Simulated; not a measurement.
## A computed series for Zn: pressure series

Base system: Zn in the hcp (Mg type) structure (space group P6_3/mmc, No. 194).

```yaml
crystal:
  lattice:
    - [2.63585, 0.00000, 0.00000]
    - [-1.31792, 2.28271, 0.00000]
    - [0.00000, 0.00000, 4.65702]
  atoms:
    - { symbol: Zn, position: [0.66667, 0.33333, 0.75000] }
    - { symbol: Zn, position: [0.33333, 0.66667, 0.25000] }
```

Cell and atoms are relaxed at each pressure.

Level of theory: DFT with PBEsol, PAW potentials and a 420 eV plane-wave cutoff, no SOC.

```csv
case,lattice parameter a,c/a ratio
base,2.636 Å,1.767
pressure −2 GPa,2.647 Å,1.790
pressure −1 GPa,2.642 Å,1.775
pressure 0.9 GPa,2.630 Å,1.761
pressure 2.1 GPa,2.623 Å,1.754
pressure 4.5 GPa,2.608 Å,1.744
pressure 9 GPa,2.584 Å,1.729
pressure 15 GPa,2.555 Å,1.717
pressure 22.5 GPa,2.525 Å,1.706
pressure 30 GPa,2.500 Å,1.698
```

Load acts through the strain it causes; cell and atoms are relaxed under it. No phonon test of stability was made. No other phases were tried under pressure.
